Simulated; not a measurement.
Step by step: energy of one form of NaCl2 over another

We look at the energy of one form of NaCl2 over another. The value is E(A) − E(B), in meV per atom.

A: NaCl2 (fluorite, Fm-3m), 3 atoms in the cell; this is a structure built by hand that this text hasn't matched to a measured one; metallic (partly filled levels) with PBE.
```xyz
3
Lattice="0.0000 3.3578 3.3578 3.3578 0.0000 3.3578 3.3578 3.3578 0.0000" Properties=species:S:1:pos:R:3 pbc="T T T"
Na     0.0000     0.0000     0.0000
Cl     5.0368     5.0368     5.0368
Cl     1.6789     1.6789     1.6789
```

B: NaCl2 (Pa-3), 12 atoms in the cell; this is a structure built by hand that this text hasn't matched to a measured one; metallic (partly filled levels) with PBE.
```
CELL_PARAMETERS angstrom
      6.79885     0.00000     0.00000
      0.00000     6.79885     0.00000
      0.00000     0.00000     6.79885
ATOMIC_POSITIONS crystal
  Na 0.00000 0.50000 0.50000
  Na 0.50000 0.50000 0.00000
  Na 0.50000 0.00000 0.50000
  Na 0.00000 0.00000 0.00000
  Cl 0.38780 0.11220 0.88780
  Cl 0.61220 0.88780 0.11220
  Cl 0.11220 0.88780 0.38780
  Cl 0.88780 0.11220 0.61220
  Cl 0.88780 0.38780 0.11220
  Cl 0.11220 0.61220 0.88780
  Cl 0.61220 0.61220 0.61220
  Cl 0.38780 0.38780 0.38780
```

Method: PAW, neutral cells at 0 K with nuclei at rest, on structures from PBE, relaxed within the symmetry named. Both cells were run without spin polarisation. NaCl2 has an odd number of electrons per formula unit, and in B the Cl atoms pair up much as in the radical Cl2⁻, so magnetic states may well lie lower, open a gap and change the energy difference markedly; they weren't tried here. The program runs with its default PAW set. A dispersion term (D3(BJ), or D4 for r2SCAN) was computed beside these levels and is taken off wherever the name lacks it.

Total energies of the cells in eV, at zero smearing width. They compare only within one column; the weights balance every element.

| cell | atoms | weight | PBE |
|---|---|---|---|
| A: NaCl2 (fluorite) | 3 | +4 | -3648.08020 |
| B: NaCl2 (Pa-3) | 12 | −1 | -14592.89864 |

PBE: 4 × (-3648.08020) − (-14592.89864) = 0.578 eV; dividing by 12 atoms gives 48 meV/atom.

What follows from the PBE value, for these states without spin polarisation only: Against the thermal energy at 300 K, k_BT = 25.9 meV, the difference of 48.2 meV per atom is 1.9 k_BT. To turn the order at 1000 K, where k_BT = 86.2 meV, the higher one would need 0.56 k_B per atom more entropy.
